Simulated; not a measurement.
The starting structures come from a database of crystals and need not be the phases stable at ambient conditions.

```
CELL_PARAMETERS angstrom
      4.72500     0.00000     0.00000
      0.00000     4.72500     0.00000
      0.00000     0.00000     4.72500
ATOMIC_POSITIONS crystal
  Mn 0.63711 0.13711 0.36289
  Mn 0.86289 0.86289 0.86289
  Mn 0.13711 0.36289 0.63711
  Mn 0.36289 0.63711 0.13711
  Ge 0.34236 0.84236 0.65764
  Ge 0.15764 0.15764 0.15764
  Ge 0.84236 0.65764 0.34236
  Ge 0.65764 0.34236 0.84236
```

Space group of this cell: P2_13. The cell is taken as given; by PBEsol its mean pressure is -4.7 GPa.

Signs of the converged moments (0: under 0.4 μB), in the order of the atoms: + + + + 0 0 0 0.

All runs by the program, plane waves and PAW, couplings at constrained moments in the imposed ferromagnetic order; the base is PBEsol.

Convention: E = −Σ J_ij e_i·e_j over ordered pairs i ≠ j of unit vectors, so each pair counts twice and J > 0 favours parallel moments.

| run | moment of Mn1 (μB, in a sphere of 0.41 times the shortest bond) | J to Mn2 at 2.90 Å in the base (meV) |
|---|---|---|
| base | 1.93 | 18.9 |
| LDA in place of PBEsol | … | … |
| lattice scaled by 1.02 | 2.14 | 18.8 |

Question: Some entries are withheld; supply them.

Answer: 
- LDA in place of PBEsol, moment of Mn1 (μB, in a sphere of 0.41 times the shortest bond): 1.70
- LDA in place of PBEsol, J to Mn2 at 2.90 Å in the base (meV): 14.1
